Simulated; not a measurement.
# Input and output of a self-consistent single point for K (Im-3m, 1 atom in the cell) (unnamed code)

Computed with PBE, PAW files (plane waves; the unnamed code).

Input:

Unnamed-code input:
```yaml
# K
crystal:
  lattice:
    - [-2.68542100, 2.68542100, 2.68542100]
    - [2.68542100, -2.68542100, 2.68542100]
    - [2.68542100, 2.68542100, -2.68542100]
  atoms:
    - { symbol: K, position: [0.00000000, 0.00000000, 0.00000000] }
basis:
  ecutwfc: 420.0
kpoints:
  mp_grid:
    grid: [9, 9, 9]
hamiltonian:
  xc: pbe
  pseudopotentials:
    paw: { folder: ./paw }
    kind: paw
scf:
  occupations:
    method: cold
    width: 0.2
output:
  forces: true
  eigenvalues: true
  stress: true
```

Output, abridged:

```
WARN dft: RAYON_NUM_THREADS=1 ignored (pool sized by the plan → 1); use --threads N
Pseudopotentials: kind: paw
Pseudopotential: K, paw, valence charge 9
Crystal: 1 atoms, lattice volume = 77.464 Å³
Basis set: ecut = 420 eV, 1505 PW (Γ), exchange–correlation on 64×64×64 points (8 copies of the dense FFT grid, shifted against one another)
Bands: 9, of which v1, the nominal top of the filled ones, is band 5 counted from 1 (4 counted from 0)
Symmetry: 48 space group operations
Space group: Im-3m (ITA 229), of the structure as read, at distance tolerance 4.3e-5 Å
k-points: 35 of 729
Initial density: superposition of atomic densities (chi_scale 0.1, normalization cell)
Initial wavefunctions: pseudopotential atomic-orbital guess
Eigensolver: davidson
Functional: x = pbe(κ = 0.804, μ = 0.2195149727645171), c = pbe(β = 0.06672455060314922)
SCF iter   1: F=—  HF=-1537.790228 eV  |F-HF|=—  |Δ(HF+E_count)|=         —  Δρ=3.13e-3  dr2=1.85e-2  ethr=3.10e-3  ⟨swp⟩=4.9  Hψ=2207  notcnv=0
all-band conjugate gradients solve this SCF's bands
preconditioner: auto → Kerker (q_TF=auto, 1.906 Å⁻¹)
SCF iter   2: F=—  HF=-1537.787015 eV  |F-HF|=—  |Δ(HF+E_count)|=   3.21e-3  S|Δr|=    0.00e0  Δρ=1.81e-3  dr2=8.23e-3  ethr=2.05e-4  ⟨swp⟩=1.0  Hψ=595  notcnv=0
SCF iter   3: F=—  HF=-1537.786053 eV  |F-HF|=—  |Δ(HF+E_count)|=   9.62e-4  S|Δr|=    0.00e0  Δρ=6.97e-4  dr2=1.12e-3  ethr=9.14e-5  ⟨swp⟩=2.0  Hψ=413  notcnv=0  defer=2
SCF iter   4: F=—  HF=-1537.786080 eV  |F-HF|=—  |Δ(HF+E_count)|=   2.68e-5  S|Δr|=    0.00e0  Δρ=8.64e-5  dr2=6.03e-6  ethr=1.24e-5  ⟨swp⟩=2.0  Hψ=430  notcnv=0  defer=2
SCF iter   5: F=—  HF=-1537.786084 eV  |F-HF|=—  |Δ(HF+E_count)|=   4.43e-6  S|Δr|=    0.00e0  Δρ=2.08e-5  dr2=3.45e-7  ethr=6.70e-8  ⟨swp⟩=2.4  Hψ=466  notcnv=0  defer=2
SCF iter   6: F=-1537.786085 eV  HF=-1537.786084 eV  |F-HF|=4.44e-8  |Δ(HF+E_count)|=   5.46e-7  S|Δr|=    0.00e0  Δρ=4.65e-6  dr2=2.08e-8  ethr=1.11e-9  ⟨swp⟩=6.1  Hψ=1802  notcnv=0
SCF 1 converged in 6 iterations: F = -1537.786085 eV  dr2 = 2.08e-8
SCF converged after 6 iterations
Stability not checked (fill_not_monotonic)
Free energy (F): -1537.786085 eV
Harris-Foulkes:  -1537.786084 eV  (|F-HF|=4.44e-8)
Internal energy: -1537.787419 eV  (E = F + TS)
E sigma→0 (E₀):  -1537.786529 eV
Entropy (-TS):   0.001335 eV (1.335 meV/atom)
Fermi energy:    1.563141 eV
--- Per-component energies (eV) ---
  E_band       = -144.969915
  E_kinetic    = 252.704205
  E_local      = -766.778933  (includes V_loc(G=0)·N_el)
  E_nonlocal   = 13.020800
  E_hartree    = 274.442587
  E_xc         = -133.890828
  E_vxc        = -163.379339  (∫ρ·V_xc dr)
  E_paw        = -782.123985  (= ΣΔE_a)
  E_vpaw       = -29.420975  (= ΣTr[D̂ρ^β])
  E_aug_tail   = -0.000004  (compensation charges beyond the density's cutoff)
  E_ewald      = -395.161261
  E_smearing   = 0.001335  (= −TS)
  E_closure    = 0.000000  (closes the sum)
  Σ components = -1537.786085   (vs F -1537.786085, Δ=0.00e0)
--- Forces (eV/Å), atoms counted from 1 ---
  atom   1  K     -0.00000000     0.00000000     0.00000000
  max |Σ_I F_I| component: 1.49e-32 eV/Å
--- Stress (GPa, compression-positive) ---
       -0.169180       0.000000      -0.000000
        0.000000      -0.169180       0.000000
        0.000000       0.000000      -0.169180
  P = ⅓ Tr σ = -0.1692 GPa (-1.692 kbar)
  The stress holds the Pulay correction. Without it, at fixed plane waves, as pw.x and ABINIT print it: P = -0.1696 GPa
--- Band table (eV; the first three rows and the last of 35) ---
  k-point 0: bands = ["-30.6087", "-14.0621", "-14.0621", "-14.0621", "-0.5305", "5.7846", "5.7846", "5.7846", "6.6510"]
  k-point 1: bands = ["-30.6083", "-14.0688", "-14.0644", "-14.0621", "-0.3836", "5.5337", "5.6000", "5.8970", "6.4470"]
  k-point 2: bands = ["-30.6074", "-14.0855", "-14.0700", "-14.0621", "0.0462", "4.6971", "5.2284", "6.2282", "6.4516"]
  k-point 34: bands = ["-30.6032", "-14.1027", "-14.1016", "-14.1016", "3.0453", "3.3081", "4.8796", "4.8822", "4.8822"]
```

The run converged in 6 iterations.

The starting cell comes from a database of computed structures (which also holds hypothetical and non-ambient phases and stackings), without a prior relaxation at this level. Its lattice was rescaled by a random factor within 2.5 % of one. The unnamed code's pressure includes its estimate of the finite-basis (Pulay) stress.
